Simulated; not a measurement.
## Mg2Ge: response to strain

The reference is Mg2Ge in the anti-fluorite structure (space group Fm-3m, No. 225; a = 6.367 Å). Axes: x, y, z lie along the cube axes.

Strains are applied to the cell and any free atomic positions relax; under biaxial strain the out-of-plane vector relaxes too; under stress the whole cell relaxes.

The values are results of r2SCAN (PAW; 500 eV plane waves; no spin-orbit coupling), not measurements.

| case | space group | band gap | gap character | smallest direct gap |
|---|---|---|---|---|
| base | Fm-3m (No. 225) | 0.44 eV | indirect, Γ → X | 1.67 eV |
| biaxial strain +0.69 %, plane normal [001], relaxed out of plane | I4/mmm (No. 139) | 0.39 eV | indirect, Γ → M | 1.57 eV |
| isotropic strain −5.76 % | Fm-3m (No. 225) | ___ | indirect, Γ → X | ___ |
| isotropic strain −3.12 % | Fm-3m (No. 225) | 0.36 eV | indirect, Γ → X | 2.26 eV |
| isotropic strain −1.25 % | Fm-3m (No. 225) | 0.41 eV | indirect, Γ → X | 1.90 eV |
| isotropic strain −0.76 % | Fm-3m (No. 225) | 0.42 eV | indirect, Γ → X | 1.81 eV |
| uniaxial strain ε_xx = −5.83 % | I4/mmm (No. 139) | zero | – | – |
| uniaxial strain ε_zz = +0.44 % | I4/mmm (No. 139) | 0.43 eV | indirect, Γ → X | 1.63 eV |
| uniaxial stress, 1 GPa tension along z | I4/mmm (No. 139) | 0.41 eV | indirect, Γ → X | 1.61 eV |
| uniaxial stress, 5 GPa tension along z | I4/mmm (No. 139) | 0.31 eV | indirect, Γ → X | 1.36 eV |

**Question.** Some entries are withheld; estimate them.

**Answer.** 
- isotropic strain −5.76 %, band gap: 0.27 eV
- isotropic strain −5.76 %, smallest direct gap: 2.60 eV

Stability under load was not tested beyond the relaxation. All final runs are without spin polarisation. Gaps under 0.05 eV, about the width of the smearing, are given as zero. A zero or small gap of Mg2Ge under isotropic strain −5.76 % and Mg2Ge under uniaxial strain ε_xx = −5.83 % can be the functional's error rather than a property of the material. Labels are those of the standard path for the cell's own space group.
